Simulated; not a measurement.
Reference: SiO₂ (P4_2/mnm), PBEsol, rigid bands (plane waves, PAW, scalar-relativistic); axes and stresses refer to this cell.

```xyz
6
Lattice="4.1945 0.0000 0.0000 0.0000 4.1945 0.0000 0.0000 0.0000 2.6784" Properties=species:S:1:pos:R:3 pbc="T T T"
Si     0.0000     0.0000     0.0000
Si     2.0973     2.0973     1.3392
O      1.2838     1.2838     0.0000
O      0.8135     3.3810     1.3392
O      2.9107     2.9107     0.0000
O      3.3810     0.8135     1.3392
```

The hole mass along x comes out as 1.11 mₑ, the band gap comes out as 5.35 eV and the Seebeck coefficient, p-type 1e19 cm⁻³ is 329 μV/K.

Q: After one change the values are hole mass along x 1.09 mₑ; band gap 6.10 eV; Seebeck coefficient, p-type 1e19 cm⁻³ 322 μV/K. Which change was made?
A) biaxial strain xx = yy = +1.5 %, z clamped
B) hydrostatic pressure -2 GPa
C) biaxial strain xx = yy = +3 %, z clamped
D) hydrostatic pressure 15 GPa

A: D, hydrostatic pressure 15 GPa

Masses are for dilute carriers at 300 K, harmonic means over directions unless an axis is named. Seebeck coefficients are for the stated density at 300 K, with one relaxation time for all states and whether or not that doping can be reached. Spin-orbit coupling is left out unless a row names it. Stresses and pressures are the targets of the relaxation.  The structure type is held under load, also where the real crystal would transform.

SiO2 (P4_2/mnm) is not the form stable at room temperature and pressure; it is a metastable, high-pressure, high- or low-temperature or hypothetical form.
